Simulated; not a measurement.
The parent structure is AlN in the rock salt structure (space group Fm-3m, No. 225; a = 4.045 Å; a cell from a computed database, its experimental status unchecked).

Structures relaxed with PBEsol (PAW; 420 eV plane waves; no spin-orbit coupling).

Base:

Simulated powder pattern, Cu Kα1, λ = 1.54056 Å (kinematic, ideal powder, no thermal factors, no anomalous dispersion; the 8 strongest lines at most, above 2 %, up to 2θ = 90°):

```json
[
 {"2θ (°)": "38.51", "I/Imax (%)": "26", "hkl": "(111)"},
 {"2θ (°)": "44.77", "I/Imax (%)": "100", "hkl": "(200)"},
 {"2θ (°)": "65.17", "I/Imax (%)": "57", "hkl": "(220)"},
 {"2θ (°)": "78.33", "I/Imax (%)": "15", "hkl": "(311)"},
 {"2θ (°)": "82.54", "I/Imax (%)": "18", "hkl": "(222)"}
]
```

Now apply this change: cell and atoms relaxed at a pressure of 7.5 GPa.

**Question.** How do the reflections move or split?

**Answer.** 
Simulated powder pattern, Cu Kα1, λ = 1.54056 Å (kinematic, ideal powder, no thermal factors, no anomalous dispersion; the 8 strongest lines at most, above 2 %, up to 2θ = 90°):

```
2θ (°)  d (Å)  I/Imax (%)    hkl
------  -----  ----------  -----
38.88   2.315          26  (111)
45.20   2.004         100  (200)
65.84   1.417          57  (220)
79.18   1.209          15  (311)
83.46   1.157          18  (222)
```

The indices refer to the base's conventional cell; one index is shown for lines that coincide.

Load acts through the strain it causes; cell and atoms are relaxed under it. Whether these cells are dynamically stable was not tested. No other phases were tried under pressure. This is not the structure that AlN has at room temperature and ambient pressure.
